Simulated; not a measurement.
System: 1T (CdI2-type) CaI2. Method: dielectric-dependent PBEsol hybrid (PAW).

Settings: plane-wave cutoff 460 eV, 6×6×4 k mesh (along the axes of the cell as run), Fermi–Dirac smearing 0.01 eV, exact-exchange fraction 0.262 as found, scalar-relativistic PAW data made under PBE.

Cell (measured lattice):

```yaml
crystal:
  lattice:
    - [4.48000, 0.00000, 0.00000]
    - [-2.24000, 3.87979, 0.00000]
    - [0.00000, 0.00000, 6.96000]
  atoms:
    - { symbol: Ca, position: [0.00000, 0.00000, 0.00000] }
    - { symbol: I, position: [0.33333, 0.66667, 0.25000] }
    - { symbol: I, position: [0.66667, 0.33333, 0.75000] }
```

### Question
Predict the band gap and smallest direct gap on the k points sampled.

### Answer

- band gap: 5.30 eV (on the SCF k mesh)
- smallest direct gap on the k points sampled: 5.84 eV

Note: cell and atoms aren't relaxed at this level (largest force component 0.02 eV/Å).

Spin–orbit coupling is not included; with these elements it can move the gap by several tenths of an eV or more.

The result took very roughly 5 core-minutes.
